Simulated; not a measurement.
The parent structure is NbCo2 in the cubic Laves (MgCu2 type) structure (space group Fd-3m, No. 227; non-magnetic).

```yaml
crystal:
  lattice:
    - [0.00000, 3.32306, 3.32306]
    - [3.32306, 0.00000, 3.32306]
    - [3.32306, 3.32306, 0.00000]
  atoms:
    - { symbol: Nb, position: [0.50000, 0.50000, 0.50000] }
    - { symbol: Nb, position: [0.75000, 0.75000, 0.75000] }
    - { symbol: Co, position: [0.12500, 0.12500, 0.12500] }
    - { symbol: Co, position: [0.62500, 0.12500, 0.12500] }
    - { symbol: Co, position: [0.12500, 0.12500, 0.62500] }
    - { symbol: Co, position: [0.12500, 0.62500, 0.12500] }
```

Cartesian axes are those of the cell as printed.

All numbers come from PBEsol (plane waves to 420 eV, PAW, no spin-orbit coupling).

One thing is altered: an isotropic linear strain of +1.51 %, atoms relaxed at fixed cell.

### Question
Predict the stress tensor and what it implies for the stiffness.

### Answer
Stress of the strained cell less that of the base (GPa, compression positive):
```
  -10.6     0.0     0.0
    0.0   -10.6     0.0
    0.0     0.0   -10.6
```

Then B = −ΔP/(ΔV/V₀) with ΔV/V₀ = 0.0460 gives secant stiffness values (nonlinear terms included at this strain): B ≈ 230 GPa.

As a check, the harmonic strain energy −½ V₀ Δσ:ε is 18 meV/atom; the computed energy rise is 19 meV/atom.

Stability against distortions was not tested. Seeded moments were not kept for the base. All final runs are without spin polarisation.

The program is an electronic-structure code.
